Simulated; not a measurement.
The decay constant κ of evanescent states in the gap governs leakage through a thin film.

Input:

```
CELL_PARAMETERS angstrom
      4.43136     0.00000     0.00000
      0.00000    10.95745     0.00000
      0.00000     0.00000     3.87601
ATOMIC_POSITIONS crystal
  Ge 0.88586 0.87685 0.25000
  Ge 0.11414 0.12315 0.75000
  Ge 0.38586 0.62315 0.75000
  Ge 0.61414 0.37685 0.25000
  Se 0.50186 0.14541 0.25000
  Se 0.49814 0.85459 0.75000
  Se 0.00186 0.35459 0.75000
  Se 0.99814 0.64541 0.25000
```

The cell was relaxed by PBE-D3(BJ).

Transport runs along the normal of the first two printed cell vectors.

The gap is the functional's own. No spin-orbit coupling. Mid-gap values are those at the computed energy nearest the middle.

Predict the band gap and the smallest decay constant κ at mid-gap from r2SCAN.

Gap 0.98 eV on a 8×4×8 mesh; κ = 0.132 1/Å, at (0.375, 0.000) of the in-plane reciprocal vectors. At the zone centre the slowest state has κ = 0.19 1/Å.
